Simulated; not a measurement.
Substrate model: beta-cristobalite SiO2(100) with geminal silanols, 2x2 cell, lowest Si atoms H-capped and held; cell 10.3 x 10.3 Å; in-plane lattice constant set by hand; about 5 Å thick over the host's atoms, 20 atoms held. All values below come from PBE-D3(BJ) (plane waves to 420 eV, PAW). k mesh 1 x 1 x 1. The slab states were run without spin polarisation. A thicker slab, a larger cell or a denser mesh can move such energies by a tenth of an eV or more. Energies are static: no zero-point or thermal part. Each state was relaxed from one prepared geometry.

End state of this step: H2O attacks the fragment of SiH4 (twice exchanged) and H2 forms. Atoms near the product:

```csv
atom,x (Å),y (Å),z (Å)
O(36),1.369,-0.012,6.708
H(37),1.200,0.084,7.659
O(44),3.860,0.918,6.540
H(45),2.974,0.469,6.489
Si(a0),2.883,4.944,7.460
H(a2),1.802,1.528,9.208
H(a3),2.540,5.605,8.734
O(c0),3.342,3.425,7.836
H(c1),1.362,1.054,9.596
H(c2),3.475,2.679,7.213
```

**Question.** What energy does it take to move H2 into the gas, one a cell, with the surface relaxed behind it, and what are its closest contacts before it leaves?

**Answer.** 0.08 eV. Its closest contacts to the rest of the cell: H(c1)...H(37) 2.17 Å, H(a2)...H(37) 2.20 Å, H(a2)...O(c0) 2.80 Å.

The cristobalite slab is an idealised model of a hydroxylated silica surface, not a relaxed bulk phase.
